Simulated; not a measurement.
## Bi2Se3, alloy series

Start from Bi2Se3 in the Bi2Te3 type structure (space group R-3m, No. 166; a = 4.144 Å, c = 28.448 Å (hexagonal axes)).

The other end (x = 1) is Bi2Te3 (space group R-3m, No. 166): 33.65 Å³/atom, gap 0.26 eV.

Te replaces a fraction x of Se; each row is one arrangement (x, atoms in the cell, starting space group or random), fully relaxed. At x = 0.333 Te fills the middle layer of each quintuple layer; at x = 0.667 it fills that layer and half of the outer sites, unlike the known ordered Bi2Te2Se, which has Se in the middle.

Calculations: Kohn–Sham DFT with the PBE-D3(BJ) functional, run with PAW and 420 eV plane waves, no spin-orbit coupling.

Notes on the quantities. mixing energy: values written in eV/atom hold to 0.01 eV only, because of unlike meshes or grids.

| change | mixing energy | volume per atom | band gap |
|---|---|---|---|
| base | – | 28.21 Å³ | 0.16 eV |
| x(Te) = 0.167, 10 atoms, R3m | 0.00 eV/atom | 29.04 Å³ | 0.11 eV |
| x(Te) = 0.333, 5 atoms, R-3m | +28 meV/atom | 29.95 Å³ | 0.54 eV |
| x(Te) = 0.5, 10 atoms, P2/m | +8 meV/atom | 30.93 Å³ | 0.17 eV |
| x(Te) = 0.5, 10 atoms, C2/m | +0.01 eV/atom | 30.98 Å³ | 0.12 eV |
| x(Te) = 0.667, 10 atoms, P2/m | ___ | ___ | ___ |

Q: Complete the table.

A: 
- x(Te) = 0.667, 10 atoms, P2/m, mixing energy: +18 meV/atom
- x(Te) = 0.667, 10 atoms, P2/m, volume per atom: 31.90 Å³
- x(Te) = 0.667, 10 atoms, P2/m, band gap: 0.31 eV

Each cell is one ordered arrangement of few atoms, which overstates ordering effects compared with a random alloy. The gaps are those without spin-orbit coupling, which is strong here: it inverts the band edges of Bi2Se3 and Bi2Te3 at Γ and makes them topological insulators, so neither these gaps nor their trend should be set against measured ones. Whether these cells are dynamically stable was not tested.
